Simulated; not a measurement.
**One structure in several materials: (110) film, 2 layers, bare**

Level of theory: PBE (plane waves to 420 eV, PAW).

Model cells with vacuum, each cut from its own PBE crystal and relaxed in the symmetry of the start; in-plane lattice held, smallest surface cell. Spin was allowed only where a name says so.

No spin-orbit coupling.

```json
[
 {"material": "MgO (rock salt)", "gap (eV)": "___"},
 {"material": "LiCl (rock salt)", "gap (eV)": "___"},
 {"material": "NaF (rock salt)", "gap (eV)": "4.93"},
 {"material": "PbSe (rock salt)", "gap (eV)": "1.57"}
]
```

### Question
Some entries are withheld; supply them.

### Answer

- MgO (rock salt), gap (eV): 2.15
- LiCl (rock salt), gap (eV): 5.30
